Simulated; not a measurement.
Start of a relaxation of rock-salt TiN (1 1 1) on Si0.75Ge0.25, ordered (1 1 1), half a monolayer of S at both interfaces (film strained to the substrate, started from cuts of the bulks and a machine-learned relaxation; slabs Ge10Si30 and N28Ti28S4, which can lie off the formulas), prepared with a machine-learned potential:

```yaml
crystal:
  lattice:
    - [7.82439, 0.00000, 0.00703]
    - [3.91205, 6.77603, 0.03096]
    - [-3.72300, -1.85890, 29.79958]
  atoms:
    - { symbol: Ge, position: [0.05202, 0.46723, 0.05782] }
    - { symbol: Ge, position: [0.06055, 0.96315, 0.05858] }
    - { symbol: Ge, position: [0.42451, 0.82638, 0.16540] }
    - { symbol: Ge, position: [0.42382, 0.32609, 0.16555] }
    - { symbol: Ge, position: [0.79344, 0.18515, 0.27259] }
    - { symbol: Ge, position: [0.79316, 0.68587, 0.27188] }
    - { symbol: Ge, position: [0.16405, 0.54076, 0.37610] }
    - { symbol: Ge, position: [0.16457, 0.04065, 0.38350] }
    - { symbol: Ge, position: [0.55431, 0.87257, 0.48933] }
    - { symbol: Ge, position: [0.53901, 0.38707, 0.49051] }
    - { symbol: Si, position: [0.55233, 0.46893, 0.05897] }
    - { symbol: Si, position: [0.55514, 0.96495, 0.05904] }
    - { symbol: Si, position: [0.71236, 0.12878, 0.03734] }
    - { symbol: Si, position: [0.70645, 0.62809, 0.03198] }
    - { symbol: Si, position: [0.21608, 0.62036, 0.03170] }
    - { symbol: Si, position: [0.21788, 0.12683, 0.03259] }
    - { symbol: Si, position: [0.92514, 0.82537, 0.16514] }
    - { symbol: Si, position: [0.92501, 0.32535, 0.16524] }
    - { symbol: Si, position: [0.07726, 0.48825, 0.13898] }
    - { symbol: Si, position: [0.07822, 0.98774, 0.13935] }
    - { symbol: Si, position: [0.58688, 0.98323, 0.13809] }
    - { symbol: Si, position: [0.58640, 0.48355, 0.13802] }
    - { symbol: Si, position: [0.29316, 0.18385, 0.27278] }
    - { symbol: Si, position: [0.29216, 0.68709, 0.27145] }
    - { symbol: Si, position: [0.44651, 0.84851, 0.24608] }
    - { symbol: Si, position: [0.44554, 0.34782, 0.24654] }
    - { symbol: Si, position: [0.95529, 0.34276, 0.24485] }
    - { symbol: Si, position: [0.95448, 0.84402, 0.24449] }
    - { symbol: Si, position: [0.65694, 0.53971, 0.37636] }
    - { symbol: Si, position: [0.66542, 0.03645, 0.38070] }
    - { symbol: Si, position: [0.81743, 0.19861, 0.35392] }
    - { symbol: Si, position: [0.81437, 0.70278, 0.35286] }
    - { symbol: Si, position: [0.32062, 0.70447, 0.35059] }
    - { symbol: Si, position: [0.32735, 0.19411, 0.35286] }
    - { symbol: Si, position: [0.04738, 0.86472, 0.49165] }
    - { symbol: Si, position: [0.02932, 0.38158, 0.46542] }
    - { symbol: Si, position: [0.19943, 0.54663, 0.45640] }
    - { symbol: Si, position: [0.20723, 0.02065, 0.46697] }
    - { symbol: Si, position: [0.70493, 0.03879, 0.46042] }
    - { symbol: Si, position: [0.68780, 0.54424, 0.45462] }
    - { symbol: N, position: [0.25516, 0.69418, 0.61300] }
    - { symbol: N, position: [0.83161, 0.83589, 0.62137] }
    - { symbol: N, position: [0.40328, 0.97961, 0.62213] }
    - { symbol: N, position: [0.97450, 0.12234, 0.62184] }
    - { symbol: N, position: [0.54509, 0.26586, 0.62147] }
    - { symbol: N, position: [0.11726, 0.41022, 0.62349] }
    - { symbol: N, position: [0.68837, 0.55021, 0.62139] }
    - { symbol: N, position: [0.76175, 0.33307, 0.69978] }
    - { symbol: N, position: [0.33436, 0.47767, 0.69932] }
    - { symbol: N, position: [0.90650, 0.61867, 0.69997] }
    - { symbol: N, position: [0.47563, 0.75951, 0.69914] }
    - { symbol: N, position: [0.05110, 0.90196, 0.69927] }
    - { symbol: N, position: [0.62099, 0.04625, 0.70026] }
    - { symbol: N, position: [0.19219, 0.18799, 0.70003] }
    - { symbol: N, position: [0.26775, 0.97179, 0.78216] }
    - { symbol: N, position: [0.83863, 0.11507, 0.78209] }
    - { symbol: N, position: [0.41096, 0.25617, 0.78210] }
    - { symbol: N, position: [0.98235, 0.40020, 0.78230] }
    - { symbol: N, position: [0.55418, 0.54285, 0.78214] }
    - { symbol: N, position: [0.12533, 0.68561, 0.78214] }
    - { symbol: N, position: [0.69750, 0.82849, 0.78206] }
    - { symbol: N, position: [0.77533, 0.61068, 0.86707] }
    - { symbol: N, position: [0.34373, 0.75390, 0.86379] }
    - { symbol: N, position: [0.91647, 0.89876, 0.86701] }
    - { symbol: N, position: [0.48886, 0.03905, 0.86683] }
    - { symbol: N, position: [0.05874, 0.18484, 0.86720] }
    - { symbol: N, position: [0.62967, 0.32576, 0.86677] }
    - { symbol: N, position: [0.20062, 0.46920, 0.86713] }
    - { symbol: Ti, position: [0.50860, 0.50948, 0.64921] }
    - { symbol: Ti, position: [0.07760, 0.65530, 0.65000] }
    - { symbol: Ti, position: [0.65142, 0.79572, 0.65048] }
    - { symbol: Ti, position: [0.22152, 0.94169, 0.64974] }
    - { symbol: Ti, position: [0.79315, 0.08242, 0.65031] }
    - { symbol: Ti, position: [0.36623, 0.22505, 0.65115] }
    - { symbol: Ti, position: [0.93587, 0.36794, 0.65104] }
    - { symbol: Ti, position: [0.01450, 0.15092, 0.73817] }
    - { symbol: Ti, position: [0.58547, 0.29482, 0.73818] }
    - { symbol: Ti, position: [0.15781, 0.43682, 0.73817] }
    - { symbol: Ti, position: [0.72862, 0.57983, 0.73812] }
    - { symbol: Ti, position: [0.30068, 0.72246, 0.73816] }
    - { symbol: Ti, position: [0.87280, 0.86526, 0.73822] }
    - { symbol: Ti, position: [0.44346, 0.00709, 0.73821] }
    - { symbol: Ti, position: [0.52125, 0.79100, 0.82222] }
    - { symbol: Ti, position: [0.09013, 0.93520, 0.82229] }
    - { symbol: Ti, position: [0.66318, 0.07665, 0.82272] }
    - { symbol: Ti, position: [0.23462, 0.21939, 0.82244] }
    - { symbol: Ti, position: [0.80570, 0.36219, 0.82247] }
    - { symbol: Ti, position: [0.37710, 0.50412, 0.82218] }
    - { symbol: Ti, position: [0.94864, 0.64881, 0.82249] }
    - { symbol: Ti, position: [0.02397, 0.43059, 0.90317] }
    - { symbol: Ti, position: [0.59404, 0.57456, 0.90345] }
    - { symbol: Ti, position: [0.16895, 0.71753, 0.90378] }
    - { symbol: Ti, position: [0.74022, 0.86020, 0.90453] }
    - { symbol: Ti, position: [0.31046, 0.99980, 0.90362] }
    - { symbol: Ti, position: [0.87912, 0.14657, 0.90465] }
    - { symbol: Ti, position: [0.45332, 0.28612, 0.90429] }
    - { symbol: S, position: [0.12663, 0.23576, 0.52516] }
    - { symbol: S, position: [0.25146, 0.66942, 0.55528] }
    - { symbol: S, position: [0.70792, 0.11415, 0.96418] }
    - { symbol: S, position: [0.38195, 0.77646, 0.96158] }
```

All values below come from PBE (plane waves to 420 eV, PAW). Spin–orbit coupling is left out; the runs are not spin-polarised. Its k-point mesh 4×4×1, Fermi–Dirac width 0.05 eV.

Held fixed: cell quantities a, b, gamma; free forces relaxed under 0.04 eV/Å.

Question: What does it relax into, and how much energy is released?

Answer: The energy falls by 3.135 eV, and the end has space group P1.

```yaml
crystal:
  lattice:
    - [7.82438, -0.00003, 0.01089]
    - [3.91200, 6.77577, 0.07006]
    - [-3.70720, -1.69053, 28.61258]
  atoms:
    - { symbol: Ge, position: [0.06287, 0.46386, 0.04486] }
    - { symbol: Ge, position: [0.08291, 0.95722, 0.04686] }
    - { symbol: Ge, position: [0.43735, 0.82272, 0.16122] }
    - { symbol: Ge, position: [0.43661, 0.32183, 0.15798] }
    - { symbol: Ge, position: [0.81310, 0.17461, 0.27049] }
    - { symbol: Ge, position: [0.81152, 0.67855, 0.26934] }
    - { symbol: Ge, position: [0.18568, 0.53446, 0.37604] }
    - { symbol: Ge, position: [0.17973, 0.05302, 0.38939] }
    - { symbol: Ge, position: [0.63091, 0.82057, 0.51563] }
    - { symbol: Ge, position: [0.58779, 0.33707, 0.48097] }
    - { symbol: Si, position: [0.55519, 0.48157, 0.04686] }
    - { symbol: Si, position: [0.55566, 0.95565, 0.04651] }
    - { symbol: Si, position: [0.72499, 0.13256, 0.04276] }
    - { symbol: Si, position: [0.72463, 0.61773, 0.00852] }
    - { symbol: Si, position: [0.21575, 0.61304, 0.00758] }
    - { symbol: Si, position: [0.21863, 0.13409, 0.00700] }
    - { symbol: Si, position: [0.93479, 0.82196, 0.15632] }
    - { symbol: Si, position: [0.93609, 0.32207, 0.15787] }
    - { symbol: Si, position: [0.08904, 0.48395, 0.12988] }
    - { symbol: Si, position: [0.09601, 0.98250, 0.13138] }
    - { symbol: Si, position: [0.59214, 0.97678, 0.12956] }
    - { symbol: Si, position: [0.59317, 0.48835, 0.13006] }
    - { symbol: Si, position: [0.31257, 0.17520, 0.27076] }
    - { symbol: Si, position: [0.30475, 0.68449, 0.26949] }
    - { symbol: Si, position: [0.46462, 0.84084, 0.24390] }
    - { symbol: Si, position: [0.46329, 0.34226, 0.24375] }
    - { symbol: Si, position: [0.97194, 0.33542, 0.24167] }
    - { symbol: Si, position: [0.96837, 0.83730, 0.23936] }
    - { symbol: Si, position: [0.67224, 0.53937, 0.37734] }
    - { symbol: Si, position: [0.68943, 0.03230, 0.38562] }
    - { symbol: Si, position: [0.83530, 0.19758, 0.35556] }
    - { symbol: Si, position: [0.83509, 0.69921, 0.35355] }
    - { symbol: Si, position: [0.33309, 0.71087, 0.35239] }
    - { symbol: Si, position: [0.35050, 0.18884, 0.35390] }
    - { symbol: Si, position: [0.10150, 0.81845, 0.49325] }
    - { symbol: Si, position: [0.05841, 0.34621, 0.46928] }
    - { symbol: Si, position: [0.24057, 0.49744, 0.45797] }
    - { symbol: Si, position: [0.29366, 0.95657, 0.47677] }
    - { symbol: Si, position: [0.75130, 0.98395, 0.47032] }
    - { symbol: Si, position: [0.71686, 0.53674, 0.45883] }
    - { symbol: N, position: [0.23861, 0.70811, 0.61231] }
    - { symbol: N, position: [0.81278, 0.84793, 0.61824] }
    - { symbol: N, position: [0.38132, 0.99449, 0.61872] }
    - { symbol: N, position: [0.95664, 0.13459, 0.61822] }
    - { symbol: N, position: [0.52655, 0.28109, 0.61875] }
    - { symbol: N, position: [0.09720, 0.42394, 0.61897] }
    - { symbol: N, position: [0.66727, 0.56366, 0.61862] }
    - { symbol: N, position: [0.74695, 0.34292, 0.69871] }
    - { symbol: N, position: [0.31713, 0.48781, 0.69900] }
    - { symbol: N, position: [0.88843, 0.62900, 0.69875] }
    - { symbol: N, position: [0.45892, 0.77188, 0.69884] }
    - { symbol: N, position: [0.03302, 0.91363, 0.69867] }
    - { symbol: N, position: [0.60319, 0.05781, 0.69938] }
    - { symbol: N, position: [0.17393, 0.20133, 0.69889] }
    - { symbol: N, position: [0.25275, 0.98072, 0.78404] }
    - { symbol: N, position: [0.82456, 0.12447, 0.78409] }
    - { symbol: N, position: [0.39478, 0.26603, 0.78412] }
    - { symbol: N, position: [0.96754, 0.40901, 0.78457] }
    - { symbol: N, position: [0.53921, 0.55195, 0.78408] }
    - { symbol: N, position: [0.11018, 0.69432, 0.78407] }
    - { symbol: N, position: [0.68293, 0.83647, 0.78413] }
    - { symbol: N, position: [0.76508, 0.61442, 0.87185] }
    - { symbol: N, position: [0.33185, 0.75985, 0.86922] }
    - { symbol: N, position: [0.90480, 0.90381, 0.87170] }
    - { symbol: N, position: [0.47590, 0.04536, 0.87175] }
    - { symbol: N, position: [0.04659, 0.19302, 0.87185] }
    - { symbol: N, position: [0.61714, 0.33285, 0.87174] }
    - { symbol: N, position: [0.18630, 0.47478, 0.87185] }
    - { symbol: Ti, position: [0.49888, 0.51668, 0.65029] }
    - { symbol: Ti, position: [0.05316, 0.66534, 0.64959] }
    - { symbol: Ti, position: [0.63040, 0.80834, 0.64775] }
    - { symbol: Ti, position: [0.20237, 0.95911, 0.64899] }
    - { symbol: Ti, position: [0.77597, 0.09347, 0.64741] }
    - { symbol: Ti, position: [0.34691, 0.23870, 0.64831] }
    - { symbol: Ti, position: [0.91732, 0.38009, 0.64808] }
    - { symbol: Ti, position: [0.99607, 0.16147, 0.74055] }
    - { symbol: Ti, position: [0.57110, 0.30391, 0.74078] }
    - { symbol: Ti, position: [0.14575, 0.44427, 0.74081] }
    - { symbol: Ti, position: [0.71373, 0.59401, 0.74086] }
    - { symbol: Ti, position: [0.28476, 0.73302, 0.74021] }
    - { symbol: Ti, position: [0.85568, 0.87662, 0.74058] }
    - { symbol: Ti, position: [0.42787, 0.01893, 0.74064] }
    - { symbol: Ti, position: [0.50739, 0.79954, 0.82748] }
    - { symbol: Ti, position: [0.07738, 0.94230, 0.82735] }
    - { symbol: Ti, position: [0.64918, 0.08448, 0.82619] }
    - { symbol: Ti, position: [0.22145, 0.22739, 0.82884] }
    - { symbol: Ti, position: [0.79283, 0.37138, 0.82883] }
    - { symbol: Ti, position: [0.36482, 0.51240, 0.82747] }
    - { symbol: Ti, position: [0.93691, 0.65618, 0.82896] }
    - { symbol: Ti, position: [0.01563, 0.43651, 0.91612] }
    - { symbol: Ti, position: [0.58754, 0.58287, 0.91196] }
    - { symbol: Ti, position: [0.16164, 0.71522, 0.91205] }
    - { symbol: Ti, position: [0.72932, 0.86398, 0.91004] }
    - { symbol: Ti, position: [0.29363, 0.00880, 0.91173] }
    - { symbol: Ti, position: [0.86857, 0.15117, 0.90984] }
    - { symbol: Ti, position: [0.44160, 0.29107, 0.91011] }
    - { symbol: S, position: [0.14554, 0.19390, 0.53077] }
    - { symbol: S, position: [0.24557, 0.63311, 0.55505] }
    - { symbol: S, position: [0.70092, 0.11411, 0.96715] }
    - { symbol: S, position: [0.36876, 0.78138, 0.96885] }
```
